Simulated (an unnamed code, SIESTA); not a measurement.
## Code comparison for Zr2HC (P3m1, 4 atoms in the cell)

Relaxation of cell and atoms.

```
CELL_PARAMETERS angstrom
      3.34191     0.00000     0.00000
     -1.67095     2.89418     0.00000
      0.00000     0.00000     5.46510
ATOMIC_POSITIONS crystal
  Zr 0.00000 0.00000 0.76577
  Zr 0.33333 0.66667 0.23473
  H  0.00000 0.00000 0.38768
  C  0.66667 0.33333 0.99582
```

Shared settings, as the unnamed code writes them: kpoints.mp_grid.grid = 13 13 7; scf.occupations.method = fermi_dirac; scf.occupations.width = 0.0073 Ry. Potentials and cutoffs stand in the table.

```json
[
 {"code": "unnamed code", "model": "PBEsol, PAW files made with PBE", "final volume (Å³/atom)": "12.94", "cutoff": "30.9 Ry"},
 {"code": "SIESTA", "model": "GGA PBEsol, numerical atomic orbitals DZP, PseudoDojo PBEsol standard norm-conserving potentials (rewritten from UPF to PSML)", "final volume (Å³/atom)": "12.84", "cutoff": "grid 300 Ry"}
]
```

The spread over the programs that give each value: final volume within 0.10 Å³/atom.

SIESTA uses small atom-centred bases, whose incompleteness enters pressures, forces and empty levels differently from a plane-wave cutoff. The programs treat the finite-basis stress differently while the cell relaxes: the unnamed code adds an estimate of it.

The starting cell comes from a database of computed structures (which also holds hypothetical and non-ambient phases and stackings), without a prior relaxation at this level.

Keys are those of the unnamed code.
